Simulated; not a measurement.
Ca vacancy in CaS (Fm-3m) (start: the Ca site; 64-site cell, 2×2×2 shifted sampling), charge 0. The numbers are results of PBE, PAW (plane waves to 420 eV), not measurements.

| Item | Value |
|---|---|
| total energy of the defect cell | -85320.2697 eV |
| total energy of the perfect cell | -87144.3961 eV |
| μ(Ca) in fcc Ca, atoms added −1 | -1816.8597 eV |
| Δμ(Ca), S-rich | -4.352 eV |

**Question.** Work out the formation energy.

**Answer.** E_f = E(defect) − E(perfect) − Σ n μ = 1824.126 − (1821.212) = 2.91 eV.
